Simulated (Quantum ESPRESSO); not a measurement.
## Habitual settings against a tight run: LiNbO2 (P6_3/mmc, 8 atoms in the cell)

Self-consistent single point.

```xyz
8
Lattice="2.8791 0.0000 0.0000 -1.4396 2.4934 0.0000 0.0000 0.0000 10.2984" Properties=species:S:1:pos:R:3 pbc="T T T"
Li     0.0000     0.0000     0.0000
Li     0.0000     0.0000     5.1492
Nb     0.0000     1.6623     7.7238
Nb     1.4396     0.8311     2.5746
O      0.0000     1.6623     1.2547
O      1.4396     0.8311     9.0438
O      1.4396     0.8311     6.4039
O      0.0000     1.6623     3.8946
```

Method: LDA (PZ), GBRV 1.5 ultrasoft (LDA) pseudopotentials (plane waves; Quantum ESPRESSO).

Base settings: ecutwfc = 40 Ry; ecutrho = 320 Ry; occupations = smearing; smearing = fermi-dirac; degauss = 0.00147 Ry; potentials = {Li: li_lda_v1.4.uspp.F.UPF, Nb: nb_lda_v1.uspp.F.UPF, O: o_lda_v1.2.uspp.F.UPF}; K_POINTS = automatic 9 9 3 0 0 0; conv_thr = 1e-10 Ry.

Tight run (finer mesh or higher cutoff; not a proven limit): ecutwfc: 40 Ry → 56 Ry; ecutrho: 320 Ry → 448 Ry; conv_thr: 1e-10 Ry → 7.3e-11 Ry; K_POINTS: automatic 9 9 3 0 0 0 → automatic 13 13 5 0 0 0. It gave top of the valence band (on the code's own zero) 13.73 eV; gap on the k-point mesh 1.67 eV; pressure -3.36 GPa; largest force (vector length) 0.284 eV/Å.

Quick runs, as changes from the base:
- A: the base itself
- B: ecutwfc: 40 Ry → 33 Ry; ecutrho: 320 Ry → 264 Ry; smearing: fermi-dirac → methfessel-paxton; degauss: 0.00147 Ry → 0.019992 Ry; conv_thr: 1e-10 Ry → 7.3e-05 Ry; pseudopotentials: {Li: li_lda_v1.4.uspp.F.UPF, Nb: nb_lda_v1.uspp.F.UPF, O: o_lda_v1.2.uspp.F.UPF} → {Li: li_pbe_v1.4.uspp.F.UPF, Nb: Nb.pbe-spn-kjpaw_psl.0.3.0.UPF, O: O.pbe-n-kjpaw_psl.0.1.UPF}; K_POINTS: automatic 9 9 3 0 0 0 → automatic 1 1 1 1 1 1; input_dft: default → pbesol [PBEsol]
- C: ecutwfc: 40 Ry → 20 Ry; ecutrho: 320 Ry → 160 Ry; K_POINTS: automatic 9 9 3 0 0 0 → automatic 2 2 2 0 0 0
- D: ecutwfc: 40 Ry → 28 Ry; ecutrho: 320 Ry → 224 Ry; conv_thr: 1e-10 Ry → 7.3e-05 Ry; K_POINTS: automatic 9 9 3 0 0 0 → automatic 4 4 4 0 0 0
- E: ecutwfc: 40 Ry → 33 Ry; ecutrho: 320 Ry → 264 Ry; smearing: fermi-dirac → gaussian; degauss: 0.00147 Ry → 0.019992 Ry; conv_thr: 1e-10 Ry → 7.3e-05 Ry; pseudopotentials: {Li: li_lda_v1.4.uspp.F.UPF, Nb: nb_lda_v1.uspp.F.UPF, O: o_lda_v1.2.uspp.F.UPF} → {Li: li_pbe_v1.4.uspp.F.UPF, Nb: Nb.pbe-spn-kjpaw_psl.0.3.0.UPF, O: O.pbe-n-kjpaw_psl.0.1.UPF}; K_POINTS: automatic 9 9 3 0 0 0 → automatic 6 6 6 0 0 0; input_dft: default → pbesol [PBEsol]
- F: ecutwfc: 40 Ry → 20 Ry; ecutrho: 320 Ry → 160 Ry; K_POINTS: automatic 9 9 3 0 0 0 → automatic 4 4 4 0 0 0

Dashes: energy of B, E, another energy zero; pressure of B, D, E, not trusted under this conv_thr with d or f elements; gap of B, left out as unsure on this mesh or at this smearing; time of B, C, D, F, under 30 s.

Gaps are read on each run's own mesh, which may miss the band edges.

† marks runs with another functional, U, potentials or spin treatment: their distance from the tight run is not a convergence error alone.

The count of work is k-points × plane waves × bands × iterations; it is no time. Core times come from one kind of shared machine and are given to one figure; runs under 30 s give none.

The starting cell comes from a database of computed structures (which also holds hypothetical and non-ambient phases and stackings), without a prior relaxation at this level. Its lattice was rescaled by a random factor within 2.5 % of one. In the base run, with a pressure of about -3 GPa the cell is away from its equilibrium volume at this level.

| run | energy less tight (meV/atom) | pressure less tight (GPa) | largest miss in a force vector (eV/Å) | gap on the mesh less tight (eV) | count of work / tight | core time / tight (rough) |
|---|---|---|---|---|---|---|
| A | 7.4 | 0.10 | 0.005 | 0.000 | 0.23 | 0.4 |
| B† | – | – | 3.223 | – | 0.0042 | – |
| C | 1797.0 | -108.69 | 1.002 | -0.160 | 0.011 | – |
| D | 152.4 | – | 0.023 | 0.004 | 0.039 | – |
| E† | – | – | 0.098 | 0.004 | 0.12 | 0.2 |
| F | 1749.7 | -111.57 | 0.295 | -0.012 | 0.041 | – |

Among the runs at the tight run's level, the energy misses run from 7.4 to 1797.0 meV/atom.
